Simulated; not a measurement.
Neutral impurities on the Ge site of germanium: relaxed bond lengths against the impurity's covalent radius (Cordero's table). Level of theory: PBE, PAW (plane waves to 420 eV). Cell and caveats: 64-site cell; 2×2×2 shifted k-points; no spin–orbit coupling; no Hubbard U; the functional closes the host's gap; not converged in cell size.

```
impurity  x: covalent radius (Å)  y: mean distance to the nearest shell of neighbours (Å)
--------  ----------------------  -------------------------------------------------------
S                           1.05                                                     2.55
Zn                          1.22                                                     2.44
Ni                          1.24                                                     2.31
Au                          1.36                                                     2.49
Sn                          1.39                                                        ?
```

### Question
Fit a straight line to the 4 complete rows and predict the last.

### Answer
Means: x = 1.218, y = 2.448; Sxx = 0.0489, Sxy = -0.0142. Slope -0.0142 / 0.0489 = -0.29, intercept 2.448 − -0.29 × 1.218 = 2.80 Å; the rows scatter by 0.12 Å about the line, and R² = 0.13, a weak trend. Prediction: 2.80 + -0.29 × 1.39 = 2.40 Å. The calculation gave 2.62 Å, 0.22 Å above the line, within twice its scatter.
